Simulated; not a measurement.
BN: thickness series

The parent structure is BN in the wurtzite structure (space group P6_3mc, No. 186).

```yaml
crystal:
  lattice:
    - [2.54397, 0.00000, 0.00000]
    - [-1.27198, 2.20314, 0.00000]
    - [0.00000, 0.00000, 4.20774]
  atoms:
    - { symbol: B, position: [0.66667, 0.33333, 0.99990] }
    - { symbol: B, position: [0.33333, 0.66667, 0.49990] }
    - { symbol: N, position: [0.66667, 0.33333, 0.62530] }
    - { symbol: N, position: [0.33333, 0.66667, 0.12530] }
```

Cartesian axes are those of the cell as printed.

Free-standing slabs (4 atom(s) a layer) normal to the y axis with 15 Å of vacuum; in-plane cell held at bulk. On relaxation the slabs of 1 to 3 layers turned into flat, three-coordinated sheets like those of hexagonal BN, strained to the wurtzite cell; the slab of 4 layers stayed wurtzite-like. The gaps therefore don't follow one structure through the series.

Calculations: r2SCAN (PAW, spin-orbit coupling left out).

```csv
change,thickness between the outermost nuclei,band gap,shortest interatomic distance
base,–,5.75 eV,1.561 Å
1 layer,–,5.22 eV,1.417 Å
2 layers,3.44 Å,___,1.417 Å
3 layers,6.86 Å,4.96 eV,1.417 Å
4 layers,7.24 Å,4.29 eV,1.389 Å
```

Problem. Some entries are withheld; estimate them.

Solution. 
- 2 layers, band gap: 5.03 eV

Gaps are read on the SCF mesh and a high-symmetry path. No phonon test of stability was made.
